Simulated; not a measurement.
Consider a 32-atom cell of (Al,B)As started in the zinc blende structure, site fractions Al 0.938, B 0.062, short-range order -0.07 among the nearest mixed sites of the first mixed sublattice (0 is random, a negative value favours unlike neighbours), space group I-43m at the end, an ordered arrangement that its symmetry holds. Its start:

```yaml
crystal:
  lattice:
    - [-5.67595, 5.67595, 5.67595]
    - [5.67595, -5.67595, 5.67595]
    - [5.67595, 5.67595, -5.67595]
  atoms:
    - { symbol: Al, position: [0.00256, 0.25000, 0.74520] }
    - { symbol: Al, position: [0.00256, 0.49520, 0.50000] }
    - { symbol: Al, position: [0.00480, 0.75736, 0.25480] }
    - { symbol: Al, position: [0.25000, 0.00256, 0.74520] }
    - { symbol: Al, position: [0.00480, 0.00480, 0.00736] }
    - { symbol: B, position: [0.25000, 0.25000, 0.50000] }
    - { symbol: Al, position: [0.25000, 0.49520, 0.25256] }
    - { symbol: Al, position: [0.49744, 0.74264, 0.74744] }
    - { symbol: Al, position: [0.25000, 0.75000, 0.00000] }
    - { symbol: Al, position: [0.49520, 0.00256, 0.50000] }
    - { symbol: Al, position: [0.49520, 0.25000, 0.25256] }
    - { symbol: Al, position: [0.74264, 0.49744, 0.74744] }
    - { symbol: Al, position: [0.49744, 0.49744, 0.99264] }
    - { symbol: Al, position: [0.75000, 0.75000, 0.50000] }
    - { symbol: Al, position: [0.75736, 0.00480, 0.25480] }
    - { symbol: Al, position: [0.75000, 0.25000, 0.00000] }
    - { symbol: As, position: [0.25000, 0.49848, 0.00117] }
    - { symbol: As, position: [0.25000, 0.75117, 0.74848] }
    - { symbol: As, position: [0.25000, 0.03081, 0.50000] }
    - { symbol: As, position: [0.49848, 0.25000, 0.00117] }
    - { symbol: As, position: [0.25000, 0.25000, 0.28081] }
    - { symbol: As, position: [0.46919, 0.46919, 0.71919] }
    - { symbol: As, position: [0.49848, 0.75117, 0.50000] }
    - { symbol: As, position: [0.74883, 0.99731, 0.99883] }
    - { symbol: As, position: [0.50269, 0.00152, 0.25152] }
    - { symbol: As, position: [0.75117, 0.25000, 0.74848] }
    - { symbol: As, position: [0.75117, 0.49848, 0.50000] }
    - { symbol: As, position: [0.99731, 0.74883, 0.99883] }
    - { symbol: As, position: [0.74883, 0.74883, 0.24731] }
    - { symbol: As, position: [0.00152, 0.00152, 0.75269] }
    - { symbol: As, position: [0.03081, 0.25000, 0.50000] }
    - { symbol: As, position: [0.00152, 0.50269, 0.25152] }
```

The mixing enthalpy is taken against the end members in the zinc blende type, relaxed in the same cell and mesh.

The numbers are results of PBE (plane waves to 420 eV, PAW), not measurements. Scalar-relativistic, without spin–orbit coupling; PBE gaps are too small against experiment. Its k-point mesh 3×3×3, Fermi–Dirac width 0.01 eV.

| end member | weight | volume per atom (Å³) | PBE gap (eV) |
|---|---|---|---|
| AlAs | 0.938 | 23.52 | 1.51 |
| AsB | 0.062 | 13.91 | 1.22 |

Predict the alloy's volume, bond lengths, mixing enthalpy and gap.


* **volume per atom**: 22.80 Å³
* **Al–As bonds (within 1.22 times the sum of covalent radii)**: 2.478 Å on average, from 2.457 to 2.506 (60)
* **As–B bonds (within 1.22 times the sum of covalent radii)**: 2.168 Å on average, from 2.168 to 2.168 (4)
* **mixing enthalpy per site of the mixed sublattice**: 62 meV
* **departure of the mean lattice parameter from Vegard's line**: under 0.15 %, inside the noise of the relaxations
* **PBE gap over the mesh and listed points off it**: 1.41 eV
